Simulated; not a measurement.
The parent structure is ZnGeP$_{2}$ in the chalcopyrite structure (space group I-42d, No. 122; a = 5.4999 Å, c = 10.8444 Å). Axes: x, y, z lie along a, b, c of the conventional cell.

Level of theory: PBE/PAW, without spin-orbit coupling.

For the base:

```
Quantity                         Result
-----------------------------  --------
Shortest interatomic distance  236.0 pm
```

Modification: uniaxial strain ε_xx = −4.66 %, all other strain components held at zero, atoms relaxed at fixed cell.

### Question
Estimate the effect on the largest internal atomic displacement.

### Answer
The largest internal atomic displacement amounts to 0.022 Å.

### Question
How does this affect the shortest interatomic distance?

### Answer
The shortest interatomic distance drops by 3.4 pm, from 236.0 pm to 232.6 pm.

### Question
Estimate the effect on the stress.

### Answer
The stress (xx, yy, zz, yz, xz, xy; compression positive) amounts to (5.94, 2.87, 2.92, 0.00, 0.00, 0.00) GPa.

### Question
How does this affect the energy relative to the base?

### Answer
The energy rises by 17 meV/atom.

Whether these cells are dynamically stable was not tested.
